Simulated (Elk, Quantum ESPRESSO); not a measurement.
# Equation of state of AlB2-type ZrB2 (space group 191): energy against volume (Elk, LDA)

```yaml
crystal:
  lattice:
    - [3.04671, 0.00000, 0.00000]
    - [-1.52335, 2.63853, 0.00000]
    - [0.00000, 0.00000, 3.39271]
  atoms:
    - { symbol: Zr, position: [0.00000, 0.00000, 0.00000] }
    - { symbol: B, position: [0.66667, 0.33333, 0.50000] }
    - { symbol: B, position: [0.33333, 0.66667, 0.50000] }
```

Level of theory: LDA (PW92), all-electron FP-LAPW, Elk's shipped species files, default APW+lo basis in Elk 10.2.4. Settings: xctype = 3; rgkmax = 7.98; stype = 3; swidth = 0.00183747 Ha; ngridk = 22 22 17; rmtscf = 0.86; sphere radii = {Zr: 2.236, B: 1.548} bohr. The cell above is the first row's. The rows scale it uniformly. In all rows fractional positions and the k mesh are held. E is the free energy at the stated smearing, counted from the lowest row.

| V (Å^3/atom) | E (meV/atom) |
|---|---|
| 9.091 | 65.46 |
| 9.289 | 36.62 |
| 9.486 | 16.65 |
| 9.684 | 4.69 |
| 9.882 | 0.00 |
| 10.079 | 1.89 |
| 10.277 | 9.74 |
| 10.475 | ? |

Question: Fit E against V with the third-order Birch-Murnaghan form, a cubic in V^(-2/3), and predict the withheld value at V = 10.475.

Answer: With u = V^(-2/3) - 0.220, the rows have u = 0.009576, 0.006301, 0.003157, 0.000105, -0.002845, -0.005684, -0.008445. Least squares gives E = 4.410 + 2658.84·u + 388991·u² - 80508·u³. Residuals (row less fit): -0.011, 0.033, -0.028, -0.003, 0.004, 0.011, -0.007; standard error 0.027 (degrees of freedom: 3). Its minimum lies at u = -0.003414, so V0 = (0.216586)^(-3/2) = 9.921. There d²E/du² = 779600 and d³E/du³ = -483000, so B0 = (4/9) × 9.921^(-7/3) × 779600 × 0.160218 = 262 GPa (the last factor turns the table's units into GPa), and B0' = 4 + (2/3) × 0.216586 × (-483000)/779600 = 3.9. At the withheld row, u = -0.011120, so E = 4.410 + 2658.84 × (-0.011120) + 388991 × (-0.011120)² - 80508 × (-0.011120)³ = 23.055 meV/atom. The calculation gives 22.97 meV/atom, 0.085 meV/atom below the prediction (0.1 % of the range of E in the table). The row lies outside the fitted rows, so this is an extrapolation. From the scatter of the fitted rows alone, a prediction at this place has a standard error of 0.075 meV/atom, so the miss is 1.1 times that.

Carrying the step between the two nearest rows on in a straight line would have given 17.59, off by 5.38; series whose last step already gives the withheld value aren't shown. The scan was laid around a cell of about the measured size, scaled by a guess for this functional; axis ratios and inner coordinates come from that cell. The runs keep the symmetry of the cell, so they don't test it for distortions. A plane-wave scan with LDA in another parametrization, PZ (Quantum ESPRESSO, GBRV), gives V0 = 9.90 Å^3/atom and B0 = 260 GPa; a Birch-Murnaghan fit to all rows here lies 0.2 % from it in V0 and 1 % in B0; the two differ in basis, and may differ in potentials and mesh. Values depend on the basis (sphere radii, cutoffs, local orbitals), which need not be converged. The shape of the cell and the inner coordinates aren't relaxed, so V0 and B0 belong to this uniform scaling; a relaxed crystal lies no higher in energy and is usually softer. Sphere radii are the same in all rows. 1 of the planned runs didn't end soundly and are left out. Cutoffs and mesh are single choices, not tested for convergence of this quantity. Series with a scatter that would blur these digits, or in which a gap closes, are not shown. Nor are scans whose minimum lies at an end fitted in this form.
